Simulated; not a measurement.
An input (PBE, spin-orbit coupling left out):

Input:
```yaml
crystal:
  lattice:
    - [4.3624001721, 0, 0]
    - [2.181200086, 3.7779493705, 0]
    - [2.181200086, -1.2593164568, 3.4679300088]
  atoms:
    - { symbol: Sn, position: [0, 0.5, 0.5] }
    - { symbol: Se, position: [0, 0, 0] }
basis: { ecutwfc: 420, ecutrho_ratio: 4, xc_grid: 2, fft_grid_basis: typed }
kpoints: { mp_grid: { grid: [9, 9, 9] } }
hamiltonian:
  xc: pbe
  dispersion: none
  pseudopotentials: { kind: paw }
scf: { occupations: { method: fermi_dirac, width: 0.05 } }
relax: { f_tol: 0.005, max_steps: 50, cell: { stress_tol: 0.01, fix: [a, b, gamma] } }
output: { forces: true, stress: true }
checkpoint: { write: state.ck, write_every: 1000 }
```

Problem. Which symmetry and how many k-points will the program report, and about how many plane waves at Γ?

Solution. Space group R-3m (ITA 166) with 12 operations, k-points 85 of 729, and 1103 plane waves at Γ.

Problem. And the final pressure?

Solution. -0.84 GPa (compression positive).

The mesh was chosen for an insulator and is coarse for the gapless case. The cells carry an imposed strain or load. No phonon test of stability was made. All final runs are without spin polarisation. The cell was made from SnSe in the rock salt structure (space group Fm-3m, No. 225; a model cell) by this change: biaxial strain +1.79 %, plane normal [111], relaxed out of plane.
